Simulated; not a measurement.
CdTe under load (space group R3m), the program with r2SCAN with spin-orbit coupling, rigid bands. Condition of this run: uniaxial stress along [111] of -2 GPa (compression positive) (the target of the relaxation). Band gap 0.74 eV, N_c = 6.48e17 cm⁻³ and N_v = 5.99e18 cm⁻³ at 300 K, direction-averaged conductivity masses of 0.0922 mₑ (electrons) and 0.339 mₑ (holes). Take k_BT = 0.02585 eV.

Question: Find the intrinsic carrier density and the intrinsic Fermi level.

Answer: n_i = √(N_c N_v) exp(−E_g/2k_BT) = 1.97e18 × exp(−14.31) = 1.2e12 cm⁻³. The level lies (k_BT/2) ln(N_v/N_c) = 29 meV from mid-gap (positive towards the conduction band). Each 0.1 eV added to the gap lowers n_i by a factor of 6.9.

Question: What thermal injection velocity √(2k_BT/πm) limits a ballistic channel?

Answer: 1.77e7 cm/s for electrons and 9.24e6 cm/s for holes, a ratio of √(m_h/m_e) = 1.92, for dilute carriers and direction-averaged masses. Under this load the holes are much heavier along [111] than across it, so their velocity depends strongly on the channel's direction.

Rigid bands with the computed gap, which r2SCAN puts far below the measured gap of CdTe, so that the real intrinsic density is orders of magnitude lower; masses take one relaxation time for all states.
